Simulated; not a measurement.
A self-consistent single point of Ca2ZnN2 (I4/mmm, 5 atoms in the cell) with the unnamed code.

Method of the run: HSE06, default PAW files made with PBE (plane waves; the unnamed code).

```xyz
5
Lattice="-1.7896 1.7896 6.2757 1.7896 -1.7896 6.2757 1.7896 1.7896 -6.2757" Properties=species:S:1:pos:R:3 pbc="T T T"
Ca     0.0000     0.0000     8.3198
Ca     0.0000     0.0000     4.2316
Zn     0.0000     0.0000     0.0000
N      0.0000     0.0000    10.7230
N      0.0000     0.0000     1.8284
```

Reference input (self-consistent single point, DFT, HSE06, plane waves, default PAW files made with PBE): basis.ecutwfc = 420 eV; kpoints.mp_grid.grid = 5 5 5; hamiltonian.xc = hse06; hamiltonian.pseudopotentials = {kind: paw} (the program's default PAW files); scf.occupations.method = fixed. This run's input differs from it in these lines:

Unnamed-code input:
```diff
@@ -13,3 +13,3 @@
 basis:
-  ecutwfc: 420.0 eV
+  ecutwfc: 250.0 eV
 kpoints:
```

Output (repeated stretches shortened):

```
   [... inner SCF lines left out ...]
SCF 1 stopped early in 6 iterations: F = -7720.816730 eV  dr2 = 6.05e-5
Functional: x = pbe(κ = 0.804, μ = 0.2195149727645171) + 0.25 (exact − pbe) at short range (hse, ω = 0.20786987370883472 Å⁻¹), c = pbe(β = 0.06672455060314922); HSE06 as pw.x's `hse` composes it (authors' and Libxc's form: `xc: wpbeh`)
Exchange kernel: α = 0.2500, screened, ω = 0.2079 Å⁻¹, Wigner–Seitz truncation, v(0) = 1043.7157 eV·Å³, q-mesh 5×5×5, nearest image of the exchange supercell L = 17.90 Å, pair-density grid 18×18×36, without the augmentation charges, whose exchange [...]
   [... lines left out ...]
hybrid outer 2: dexx = +2.576e-6 eV, tail = 4.69e-8 eV, Δε = 4.28e-3 eV (about 1.10e-4 eV left of the loop's levels), ΔF = 1.17e-2 eV/Å (tail 1.29e-3)
Exchange kernel: α = 0.2500, screened, ω = 0.2079 Å⁻¹, Wigner–Seitz truncation, v(0) = 1043.7157 eV·Å³, q-mesh 5×5×5, nearest image of the exchange supercell L = 17.90 Å, pair-density grid 18×18×36, without the augmentation charges, whose exchange [...]
SCF 4 converged in 2 iterations: F = -7721.995043 eV  dr2 = 2.50e-10
hybrid outer 3: dexx = +1.665e-9 eV, tail = 5.67e-10 eV, Δε = 1.62e-4 eV (about 2.04e-5 eV left of the loop's levels), ΔF = 1.33e-4 eV/Å (tail 1.55e-4)
the search or the solves at the SCF's close seem to have found levels that the self-consistency loop had missed (the run counts 1) …
hybrid SCF converged: 3 outer / 14 inner (+6 warm-up), last move |dexx| = 1.67e-9 eV, tail = 5.67e-10 eV
Stability not checked (fock_operator)
Free energy (F): -7721.995043 eV
Frozen-core exchange: fock
Internal energy: -7721.995043 eV  (E = F + TS)
E sigma→0 (E₀):  -7721.995043 eV
Fermi energy:    7.544925 eV
--- Forces (eV/Å), atoms counted from 1 ---
   [... lines left out ...]
  atom   5  N      0.00000000     0.00000000     0.21243991
--- Stress (GPa, compression-positive) ---
        0.787766      -0.000000       0.000000
       -0.000000       0.787766      -0.000000
        0.000000      -0.000000       3.603868
  P = ⅓ Tr σ = 1.7265 GPa (17.265 kbar)
  The stress holds the Pulay correction. Without it, at fixed plane waves, as pw.x and ABINIT print it: P = -33.9008 GPa
```

The run converged, with 20 iterations in all over 4 SCF loops. Against the reference run the free energy goes up by 649 meV/atom, the pressure goes from -0.25 to 1.73 GPa, the largest force goes from 0.194 eV/Å (on Ca) to 0.212 eV/Å (on N, where the force reverses: on atom 5 from -0.119 to +0.212 eV/Å along z) and the gap on the mesh goes from 1.793 to 1.757 eV.

The starting cell comes from a database of computed structures (which also holds hypothetical and non-ambient phases and stackings), without a prior relaxation at this level. Its lattice was rescaled by a random factor within 2.5 % of one. The unnamed code's pressure includes its estimate of the finite-basis (Pulay) stress. Without the estimate this run gives -33.90 GPa. The cutoff lies below the one recommended for these files.

Cost on one core of a shared machine: roughly 40 s.
